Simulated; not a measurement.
The parent structure is Cd in the hcp (Mg type) structure (space group P6_3/mmc, No. 194).

```xyz
2
Lattice="2.9458 0.0000 0.0000 -1.4729 2.5511 0.0000 0.0000 0.0000 5.6030" Properties=species:S:1:pos:R:3 pbc="T T T"
Cd     0.0000     1.7008     4.2023
Cd     1.4729     0.8504     1.4008
```

Level of theory: PBEsol, scalar-relativistic without spin-orbit coupling.

One change was made to it. Results:

```
quantity                             base       after
-----------------------------  ----------  ----------
density                        8.87 g/cm³  2.75 g/cm³
shortest interatomic distance     2.946 Å     2.827 Å
c/a ratio                           1.902       1.667
```

Task: What was done to the base?
(A) Cd → Cu
(B) Cd → Hg
(C) Cd → Al

Result: C, Cd → Al. For comparison, the density in the other runs: Cd → Hg gives 13.87 g/cm³; Cd → Cu gives 9.32 g/cm³.

Swap products start from the parent's structure and symmetry; they can be hypothetical, and stability was not tested. Cells without starting moments had no spin polarisation.
